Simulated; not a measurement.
## Nb: response to strain

Base system: Nb in the bcc (W type) structure (space group Im-3m, No. 229; a = 3.311 Å; relaxed with 0.1 eV smearing). Axes: x, y, z lie along the cube axes.

Strains are applied to the cell and any free atomic positions relax; under biaxial strain the out-of-plane vector relaxes too.

All numbers come from PBE, no SOC.

Notes on the quantities. energy relative to the base: free energy F.

| biaxial strain, plane normal [001], relaxed out of plane (%) | energy relative to the base (meV/atom) |
|---|---|
| 0 | 0.0 |
| 0.5 | ? |
| 1 | 2.5 |
| 1.5 | 5.5 |
| 2 | 9.5 |
| 2.5 | 14.5 |
| 3 | 20.4 |

**Question.** Fit ΔE = Aε² + Bε³ (ε in %) to the rows shown and predict the withheld row.

**Answer.** Least squares on the printed values gives A = 2.60 and B = -0.11 meV/atom (largest residual 0.0 meV/atom); this predicts 0.6 meV/atom, and the run gives 0.6 meV/atom, in agreement.

Whether these cells are dynamically stable was not tested. The final runs are not spin-polarised.
